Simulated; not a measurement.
A computed series for AlRu: response to strain

Consider AlRu in the CsCl type structure (space group Pm-3m, No. 221; a = 3.0048 Å; relaxed with 0.1 eV smearing). Axes: x, y, z lie along the cube axes.

Strains are applied to the cell and any free atomic positions relax; under biaxial strain the out-of-plane vector relaxes too.

Level of theory: Kohn–Sham DFT with the PBE functional, run with PAW and 420 eV plane waves, no spin-orbit coupling.

Candidates:
(a) biaxial strain +2.08 %, plane normal [111], relaxed out of plane
(b) biaxial strain −0.42 %, plane normal [111], relaxed out of plane
(c) biaxial strain +1.25 %, plane normal [111], relaxed out of plane
(d) biaxial strain −2.50 %, plane normal [111], relaxed out of plane
(e) biaxial strain −1.25 %, plane normal [111], relaxed out of plane

### Question
Order them by out-of-plane strain, highest first.

### Answer
(d) biaxial strain −2.50 %, plane normal [111], relaxed out of plane (+1.87 %), (e) biaxial strain −1.25 %, plane normal [111], relaxed out of plane (+0.87 %), (b) biaxial strain −0.42 %, plane normal [111], relaxed out of plane (+0.28 %), (c) biaxial strain +1.25 %, plane normal [111], relaxed out of plane (-0.75 %), (a) biaxial strain +2.08 %, plane normal [111], relaxed out of plane (-1.20 %)

No phonon test of stability was made. The final runs are not spin-polarised.
